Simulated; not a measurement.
The reference is Nb2O5 (space group C2/m, No. 12; a = 12.8671 Å, b = 3.8203 Å, c = 3.9600 Å, α = 90.00°, β = 90.67°, γ = 90.00°; a cell from a computed database, its experimental status unchecked).

All numbers come from an electronic-structure code, PBEsol, PAW, cutoff 420 eV, no spin-orbit coupling, earlier PAW set.

For the base:

```
Property                                  Value
----------------------------  -----------------
Gap between the host's bands            2.19 eV
Gap character                 indirect, L₂ → Y₂
```

One thing is altered: 0.973 holes added to each primitive cell (7 atoms, half the conventional cell given above), a density of 1.0×10^22 cm⁻³, with a uniform compensating background at fixed cell and a 300 K Fermi–Dirac width.

Q: Predict the new gap between the host's bands.

A: The gap between the host's bands grows by 0.07 eV, from 2.19 eV to 2.26 eV.

Q: Estimate the effect on the largest internal atomic displacement.

A: The largest internal atomic displacement is 0.068 Å.

Q: Estimate the effect on the Fermi level from band edge.

A: The Fermi level relative to the doped band's edge (positive inside the band; to 0.05 eV) comes out as +0.35 eV.

Q: What does the calculation give for the gap character after the change?

A: The gap character is still indirect, L₂ → Y₂.

Carriers are added with a uniform compensating background; total energy and stress of such cells depend on the potential's zero and are not compared; many-body gap narrowing is missing at this level. The runs were not spin-polarised, so magnetism of the holes was not tested, nor was stability against distortions.
